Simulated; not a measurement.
The parent structure is Mg₂Ge in the anti-fluorite structure (space group Fm-3m, No. 225; a = 6.421 Å). Axes: x, y, z lie along the cube axes.

The values are results of PBE/PAW, spin-orbit coupling left out, not measurements.

Base values:

The shortest interatomic distance is 2.780 Å and the valley order is X along ⟨100⟩ 0.17 eV; L along ⟨111⟩ 0.94 eV; Γ 0.95 eV. The valence-band top at Γ comes out as 0.00, 0.00, 0.00 eV.

Now apply this change: the cell is stretched by 0.77 % along z with no lateral relaxation, atoms relaxed at fixed cell.

Problem. Estimate the effect on the energy relative to the base.

Solution. The energy grows by 0.4 meV/atom.

Problem. What happens to the shortest interatomic distance?

Solution. The shortest interatomic distance grows by 0.0072 Å to 2.788 Å.

Problem. Estimate the effect on the valley order.

Solution. The valley order (the lowest conduction-band minima on the path, energy above the VBM, named in the base's zone) goes from X along ⟨100⟩ 0.17 eV; L along ⟨111⟩ 0.94 eV; Γ 0.95 eV to X along [100] 0.15 eV; X along [001] 0.18 eV; Γ 0.89 eV; L along [1-11] 0.89 eV.

Problem. How does this affect the valence-band top at Γ?

Solution. The valence-band top at Γ (three highest levels, from the VBM) changes from 0.00, 0.00, 0.00 eV to 0.00, 0.00, -0.03 eV.

The levels and masses belong to the bands next to the band gap. The cells carry an imposed strain or load. Whether these cells are dynamically stable was not tested.
